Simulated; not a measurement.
**FeCo: element substitutions**

Take FeCo in the CsCl type structure (space group Pm-3m, No. 221; a = 2.8450 Å; ferromagnetic) as the base.

Each row replaces one element on all its sites; cell and atoms are relaxed.

Computed with PBE (plane waves to 420 eV, PAW, spin-orbit coupling left out), earlier PAW set.

| case | largest site moment | magnetic state | density |
|---|---|---|---|
| base | 2.81 μB | ferromagnetic | 8.28 g/cm³ |
| Co → Al | 0.73 μB | ferromagnetic | 5.79 g/cm³ |
| Fe → Al | 0.00 μB | non-magnetic | 6.15 g/cm³ |
| Fe → P | 0.00 μB | non-magnetic | 6.77 g/cm³ |

The magnetic state is the one reached from the starting moments; the real material's order can differ, and small cells can't hold many antiferromagnetic ones. No phonon test of stability was made. As relaxed here, CoP is a hypothetical phase, not in the database extracts checked. Seeded moments were not kept for Fe → Al and Fe → P. Spin-polarised in the final run: AlFe and base; the other runs are not.

The program is a quantum-chemistry and plane-wave code.
